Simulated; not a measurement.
## CH3 on the (100) surface of germanium (p(2x2) alternately buckled dimers; a constructed slab, bottom: dihydride, held), one in a cell of 66 Å², started at the site 'bridge Ge-Ge (span 4.1 Å)'

These are r2SCAN, at the PBE geometry (plane waves to 500 eV, PAW) values and carry that method's errors.

Set-up: 44 atoms, 11.3 Å thick at the start with caps and adatoms under the adsorbate (thin: gaps and levels are the slab's own); mesh 3x3x1; 0.01 eV smearing; dipole correction on; single point; no symmetry held, on the structure that PBE left; spin-polarised, ending with about 0.4 μB a cell, a value that depends on the mesh; orders that need a larger cell were not tried, no spin-orbit, no U, no dispersion correction. The slab shows no gap over 0.04 eV on its mesh. The program's check for a lower electronic state was not made. At the end it is bonded to Ge. In PBE it is, or lies within 0.03 eV of, the lowest of the starts that converged; the order may differ at this level.

```
Quantity                                                                                                                                                          Result
--------------------------------------------------------------------------------------  --------------------------------------------------------------------------------
adsorption energy against CH4(g) − ½ H2(g) at the same level                                                                                                     0.18 eV
work function of the top face                                                                                                                                    4.88 eV
change of the step from the bottom to the top vacuum level, against the clean slab                                                                               0.13 eV
height of the binding atom over the mean of the host atoms within 0.3 Å of the top one                                                                           1.505 Å
nearest host atoms of the binding atom                                                                                          Ge at 2.00 Å, Ge at 3.70 Å, Ge at 3.70 Å
caution                                                                                 the clean host was not checked against rearrangement in a larger or rattled cell
note                                                                                                     in the relaxation the adsorbate left its starting site by 2.2 Å
cost                                                                                                                              about 50 core-minutes (a rough figure)
```

A negative adsorption energy means that the adsorbate is more stable on the surface than in its reference.
